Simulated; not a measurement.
# How the band gap of CdSnN₂ (model structure, started from the MgZrN2 type, I4₁/amd, No. 141, 8 atoms in the cell) moves with the method

No measured value is used here.

```tsv
level (code)	value (eV)
LDA	0.00
PBE	0.00
PBE+SOC	0.00
PBEsol	0.00
PBEsol+SOC	0.00
r²SCAN	0.00
r²SCAN+SOC	0.00
HSE06	no true gap (see below)
```

Computed values are for a static lattice. Levels without +SOC have no spin–orbit coupling; where heavier elements are present it shifts gaps, mostly down, and can invert bands. A gap of zero means that the bands touch or overlap; how far they overlap is not shown.  HSE06: on its 8×8×8 mesh the run leaves 0.07 eV between the highest filled and lowest empty levels, but the count of filled bands differs between k points. Bands therefore cross the Fermi level, and the 0.07 eV is a spacing of levels on a coarse mesh, not a band gap. Values are at the PBEsol cell. Cutoffs and k meshes differ between the levels. The program's density-functional and Hartree–Fock values are scalar-relativistic unless marked +SOC, with PAW data made under PBE.

A model structure was made by putting elements into a prototype or built by hand; it is no filed structure, need not be a known phase, and can be a saddle point held by its symmetry.

The program is a first-principles code.
